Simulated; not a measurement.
ZnSnO3: response to strain

Consider ZnSnO3 (space group R3c, No. 161).

```
ZnSnO3
1.0
    2.67093     1.54206     4.73645
   -2.67093     1.54206     4.73645
    0.00000    -3.08413     4.73645
Zn Sn O
2 2 6
Cartesian
  0.00000   0.00000   4.17395
  0.00000   0.00000  11.27863
  0.00000   0.00000   0.17331
  0.00000   0.00000   7.27798
  1.62051   0.05162   5.89379
 -0.85495   1.37759   5.89379
 -0.76555  -1.42921   5.89379
  0.76555   1.65492   8.26201
 -1.81598  -0.16447   8.26201
  1.05043  -1.49045   8.26201
```

Cartesian axes are those of the cell as printed.

Strains are applied to the cell and any free atomic positions relax.

The values are results of DFT with PBE, PAW potentials and a 420 eV plane-wave cutoff, scalar-relativistic without spin-orbit coupling, not measurements.

Candidates:
(a) uniaxial strain ε_zz = +0.62 %
(b) isotropic strain +3.23 %
(c) uniaxial strain ε_yy = −2.87 %
(d) isotropic strain −2.55 %

Base values:

* **Band gap**: 1.10 eV

Q: Order them by band gap, lowest first.

A: (b) isotropic strain +3.23 % (0.51 eV), (a) uniaxial strain ε_zz = +0.62 % (1.06 eV), (c) uniaxial strain ε_yy = −2.87 % (1.21 eV), (d) isotropic strain −2.55 % (1.57 eV)

Gaps are read on the SCF mesh and a high-symmetry path. No phonon test of stability was made.
